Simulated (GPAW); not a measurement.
A worked fit of the energy against the cutoff, with one run withheld: KCl (I4mm, 2 atoms in the cell)

```xyz
2
Lattice="0.0000 3.1356 3.1356 3.1356 0.0000 3.1356 3.1356 3.1356 0.0000" Properties=species:S:1:pos:R:3 pbc="T T T"
K      0.0000     0.0000     0.0500
Cl     3.1356     3.1356     3.1356
```

Method: PBE, GPAW PAW datasets PBE (gpaw-data 1.0.1) (plane waves; GPAW).

Base settings: mode = pw; ecut = 600 eV; xc = PBE; kpts = 3 3 3; mesh shift (steps) = 0 0 0; occupations.name = fermi-dirac; occupations.width = 0.02 eV; nbands = -8; convergence.bands = -6; symmetry.symmorphic = false.

The last step of the ladder, which sets the zero, is ecut = 1440 eV.

The starting cell has typed, rounded lattice constants, without a prior relaxation at this level. Its lattice was rescaled by up to half a per cent. One atom was moved a little off its site on purpose.

An empirical form for the window shown: the miss falls exponentially with the largest wave vector, which goes as √cutoff: ln(ΔF) = a + b·√cutoff.

| ecut | √cutoff (√eV) | F less the last step's (meV/atom) | ln of it |
|---|---|---|---|
| 210 eV | 14.491 | 397.21 | 5.984 |
| 240 eV | 15.492 | 300.85 | 5.707 |
| 270 eV | 16.432 | 227.72 | 5.428 |
| 300 eV | 17.321 | ? | ? |
| 330 eV | 18.166 | 114.15 | 4.738 |

Q: Fit the line to the 4 rows given and predict the withheld one.

A: Means: x̄ = 16.145, ȳ = 5.4642. Σ(x − x̄)(y − ȳ) = -2.496 and Σ(x − x̄)² = 7.329, so b = -0.3406 and a = ȳ − b·x̄ = 10.963; ΔF halves for each 2.04 in √cutoff. The largest residual of the fitted rows is 0.062. At x = 17.321 the line gives 5.063, that is 158 meV/atom. The run gave 166.55 meV/atom, a miss of 8.55 meV/atom (5 %). The table is a window of a longer ladder. The rows were chosen because the form fits them, the withheld one included, so this shows the method and is no test of the form.

Left out of this page: 10 runs of the series outside the window shown, repeating another row's setting, or not comparable.
